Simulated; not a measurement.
Cell and atoms of zinc-blende BP, B vacancy: The frame is taken from a snapshot of dynamics held at 250 K (mean kinetic temperature of the stretch 235 K), run with the CHGNet potential and a short-range wall. The name is that of the starting crystal, which the dynamics can distort; the cell is held at a set size, which can lie a per cent or two off the relaxed lattice, and any defect was built in by hand and is neutral. The stretch lasted under a few ps.

```yaml
crystal:
  lattice:
    - [9.05507, 0.00000, 0.00000]
    - [0.00000, 9.05507, 0.00000]
    - [0.00000, 0.00000, 9.05507]
  atoms:
    - { symbol: B, position: [0.00326, 0.01085, 0.00060] }
    - { symbol: P, position: [0.11919, 0.12281, 0.36428] }
    - { symbol: P, position: [0.12205, 0.35331, 0.13299] }
    - { symbol: B, position: [0.25398, 0.99719, 0.24968] }
    - { symbol: P, position: [0.39399, 0.11881, 0.11929] }
    - { symbol: B, position: [0.27066, 0.23935, 0.99546] }
    - { symbol: P, position: [0.37511, 0.37343, 0.37654] }
    - { symbol: B, position: [0.99408, 0.00893, 0.49146] }
    - { symbol: P, position: [0.13481, 0.12568, 0.87133] }
    - { symbol: B, position: [0.00981, 0.25773, 0.76401] }
    - { symbol: P, position: [0.12609, 0.37782, 0.61965] }
    - { symbol: B, position: [0.24020, 0.99366, 0.73715] }
    - { symbol: P, position: [0.37638, 0.13052, 0.63044] }
    - { symbol: B, position: [0.24166, 0.25478, 0.49010] }
    - { symbol: P, position: [0.38088, 0.38355, 0.86057] }
    - { symbol: B, position: [0.00148, 0.49089, 0.01354] }
    - { symbol: P, position: [0.12602, 0.62208, 0.37657] }
    - { symbol: B, position: [0.01947, 0.76038, 0.25343] }
    - { symbol: P, position: [0.12674, 0.87592, 0.12155] }
    - { symbol: B, position: [0.24816, 0.50082, 0.23491] }
    - { symbol: P, position: [0.36855, 0.61900, 0.11315] }
    - { symbol: B, position: [0.24151, 0.75733, 0.97810] }
    - { symbol: P, position: [0.38232, 0.87027, 0.38297] }
    - { symbol: B, position: [0.99948, 0.48435, 0.48403] }
    - { symbol: P, position: [0.11445, 0.61622, 0.86287] }
    - { symbol: B, position: [0.00730, 0.74936, 0.74004] }
    - { symbol: P, position: [0.11444, 0.88254, 0.61136] }
    - { symbol: B, position: [0.24955, 0.49483, 0.73502] }
    - { symbol: P, position: [0.37398, 0.62574, 0.62296] }
    - { symbol: B, position: [0.24780, 0.75031, 0.49213] }
    - { symbol: P, position: [0.37129, 0.88482, 0.86111] }
    - { symbol: B, position: [0.49117, 0.99282, 0.98158] }
    - { symbol: P, position: [0.63202, 0.13608, 0.38563] }
    - { symbol: B, position: [0.49752, 0.24863, 0.26102] }
    - { symbol: P, position: [0.63836, 0.37224, 0.13363] }
    - { symbol: B, position: [0.73977, 0.99626, 0.25908] }
    - { symbol: P, position: [0.88527, 0.11655, 0.14989] }
    - { symbol: B, position: [0.76771, 0.23558, 0.00210] }
    - { symbol: P, position: [0.86832, 0.36064, 0.36788] }
    - { symbol: B, position: [0.49612, 0.00614, 0.50023] }
    - { symbol: P, position: [0.60789, 0.13348, 0.87721] }
    - { symbol: B, position: [0.49790, 0.26942, 0.74155] }
    - { symbol: P, position: [0.63094, 0.38029, 0.62773] }
    - { symbol: B, position: [0.73339, 0.00105, 0.76462] }
    - { symbol: P, position: [0.87377, 0.11754, 0.63540] }
    - { symbol: B, position: [0.76492, 0.25545, 0.52082] }
    - { symbol: P, position: [0.88210, 0.37625, 0.88461] }
    - { symbol: B, position: [0.51398, 0.48928, 0.99686] }
    - { symbol: P, position: [0.62330, 0.62767, 0.37167] }
    - { symbol: B, position: [0.49275, 0.74667, 0.23339] }
    - { symbol: P, position: [0.62016, 0.87355, 0.12751] }
    - { symbol: B, position: [0.75930, 0.50715, 0.24933] }
    - { symbol: P, position: [0.89283, 0.63036, 0.13459] }
    - { symbol: B, position: [0.74984, 0.74281, 0.02161] }
    - { symbol: P, position: [0.86118, 0.86995, 0.37094] }
    - { symbol: B, position: [0.49590, 0.49373, 0.49674] }
    - { symbol: P, position: [0.62055, 0.63346, 0.87699] }
    - { symbol: B, position: [0.48556, 0.74657, 0.75615] }
    - { symbol: P, position: [0.61230, 0.88041, 0.63305] }
    - { symbol: B, position: [0.75911, 0.52067, 0.75880] }
    - { symbol: P, position: [0.87748, 0.62135, 0.61822] }
    - { symbol: B, position: [0.74099, 0.75649, 0.50076] }
    - { symbol: P, position: [0.86223, 0.88368, 0.89182] }
```

Method: PBE, scalar-relativistic without spin-orbit coupling (plane waves to 420 eV, PAW). Sampling: a 2×2×2 Γ-centred mesh; Fermi-Dirac width 0.01 eV; collinear spin, started from moments on atoms next to the defect (it ended at a net 0.0 μB; no other start was tried, so the spin state can be metastable).

### Question
What static pressure (without the ions' kinetic part) does the frame have on this sampling and cutoff?

### Answer
2.22 GPa

### Question
List the forces that the calculation returns.

### Answer

```json
[
 {"atom": "B1", "Fx": "0.13", "Fy": "-0.96", "Fz": "0.77"},
 {"atom": "P2", "Fx": "0.89", "Fy": "0.46", "Fz": "-0.28"},
 {"atom": "P3", "Fx": "1.44", "Fy": "0.69", "Fz": "-0.54"},
 {"atom": "B4", "Fx": "0.47", "Fy": "0.19", "Fz": "-0.40"},
 {"atom": "P5", "Fx": "-2.07", "Fy": "0.17", "Fz": "1.48"},
 {"atom": "B6", "Fx": "-1.15", "Fy": "1.41", "Fz": "-0.13"},
 {"atom": "P7", "Fx": "-1.23", "Fy": "0.54", "Fz": "-1.30"},
 {"atom": "B8", "Fx": "-1.17", "Fy": "-0.93", "Fz": "0.13"},
 {"atom": "P9", "Fx": "-0.32", "Fy": "-0.15", "Fz": "0.85"},
 {"atom": "B10", "Fx": "-0.48", "Fy": "-0.62", "Fz": "-1.83"},
 {"atom": "P11", "Fx": "-0.98", "Fy": "-1.46", "Fz": "-0.36"},
 {"atom": "B12", "Fx": "0.83", "Fy": "1.75", "Fz": "0.26"},
 {"atom": "P13", "Fx": "-1.24", "Fy": "-0.11", "Fz": "-1.88"},
 {"atom": "B14", "Fx": "0.32", "Fy": "-0.96", "Fz": "0.61"},
 {"atom": "P15", "Fx": "-1.00", "Fy": "-0.43", "Fz": "2.36"},
 {"atom": "B16", "Fx": "0.62", "Fy": "0.51", "Fz": "-0.66"},
 {"atom": "P17", "Fx": "0.50", "Fy": "-0.27", "Fz": "-1.38"},
 {"atom": "B18", "Fx": "-2.59", "Fy": "-1.14", "Fz": "0.46"},
 {"atom": "P19", "Fx": "1.16", "Fy": "0.80", "Fz": "-0.93"},
 {"atom": "B20", "Fx": "-0.30", "Fy": "-1.06", "Fz": "1.68"},
 {"atom": "P21", "Fx": "0.73", "Fy": "0.81", "Fz": "-1.10"},
 {"atom": "B22", "Fx": "0.37", "Fy": "-1.38", "Fz": "1.33"},
 {"atom": "P23", "Fx": "-0.98", "Fy": "0.49", "Fz": "-2.14"},
 {"atom": "B24", "Fx": "-0.16", "Fy": "1.17", "Fz": "0.90"},
 {"atom": "P25", "Fx": "1.65", "Fy": "0.61", "Fz": "0.97"},
 {"atom": "B26", "Fx": "-2.05", "Fy": "0.41", "Fz": "0.23"},
 {"atom": "P27", "Fx": "1.22", "Fy": "-1.31", "Fz": "0.19"},
 {"atom": "B28", "Fx": "-0.04", "Fy": "1.39", "Fz": "1.43"},
 {"atom": "P29", "Fx": "-0.53", "Fy": "-0.23", "Fz": "-0.58"},
 {"atom": "B30", "Fx": "0.16", "Fy": "-0.04", "Fz": "1.43"},
 {"atom": "P31", "Fx": "-2.15", "Fy": "-2.14", "Fz": "0.27"},
 {"atom": "B32", "Fx": "2.01", "Fy": "0.86", "Fz": "2.42"},
 {"atom": "P33", "Fx": "-0.70", "Fy": "-1.24", "Fz": "0.39"},
 {"atom": "B34", "Fx": "1.85", "Fy": "0.07", "Fz": "-1.26"},
 {"atom": "P35", "Fx": "-0.65", "Fy": "-0.19", "Fz": "-1.21"},
 {"atom": "B36", "Fx": "0.11", "Fy": "0.78", "Fz": "-0.82"},
 {"atom": "P37", "Fx": "-0.78", "Fy": "0.87", "Fz": "-1.21"},
 {"atom": "B38", "Fx": "-1.64", "Fy": "1.00", "Fz": "1.27"},
 {"atom": "P39", "Fx": "0.92", "Fy": "0.84", "Fz": "0.16"},
 {"atom": "B40", "Fx": "0.65", "Fy": "0.17", "Fz": "0.72"},
 {"atom": "P41", "Fx": "2.20", "Fy": "0.14", "Fz": "-0.37"},
 {"atom": "B42", "Fx": "0.65", "Fy": "-2.27", "Fz": "0.38"},
 {"atom": "P43", "Fx": "0.48", "Fy": "1.31", "Fz": "0.01"},
 {"atom": "B44", "Fx": "0.74", "Fy": "0.19", "Fz": "-0.86"},
 {"atom": "P45", "Fx": "0.72", "Fy": "1.02", "Fz": "0.78"},
 {"atom": "B46", "Fx": "-1.60", "Fy": "-0.44", "Fz": "-1.51"},
 {"atom": "P47", "Fx": "-1.04", "Fy": "0.06", "Fz": "-0.34"},
 {"atom": "B48", "Fx": "-1.26", "Fy": "0.97", "Fz": "0.09"},
 {"atom": "P49", "Fx": "-0.51", "Fy": "-0.41", "Fz": "-0.20"},
 {"atom": "B50", "Fx": "-0.05", "Fy": "-0.13", "Fz": "2.05"},
 {"atom": "P51", "Fx": "-0.18", "Fy": "0.41", "Fz": "-0.99"},
 {"atom": "B52", "Fx": "-0.41", "Fy": "-0.58", "Fz": "0.84"},
 {"atom": "P53", "Fx": "-0.82", "Fy": "-0.77", "Fz": "-0.16"},
 {"atom": "B54", "Fx": "0.25", "Fy": "1.13", "Fz": "-1.64"},
 {"atom": "P55", "Fx": "2.12", "Fy": "0.76", "Fz": "0.86"},
 {"atom": "B56", "Fx": "1.33", "Fy": "1.26", "Fz": "0.41"},
 {"atom": "P57", "Fx": "1.20", "Fy": "-0.63", "Fz": "1.12"},
 {"atom": "B58", "Fx": "1.44", "Fy": "0.59", "Fz": "-1.07"},
 {"atom": "P59", "Fx": "0.92", "Fy": "-0.80", "Fz": "-0.53"},
 {"atom": "B60", "Fx": "-0.84", "Fy": "-2.23", "Fz": "-0.40"},
 {"atom": "P61", "Fx": "-0.23", "Fy": "1.19", "Fz": "-0.43"},
 {"atom": "B62", "Fx": "0.05", "Fy": "-1.12", "Fz": "0.65"},
 {"atom": "P63", "Fx": "1.03", "Fy": "-1.03", "Fz": "-0.99"}
]
```
(forces in eV/Å)
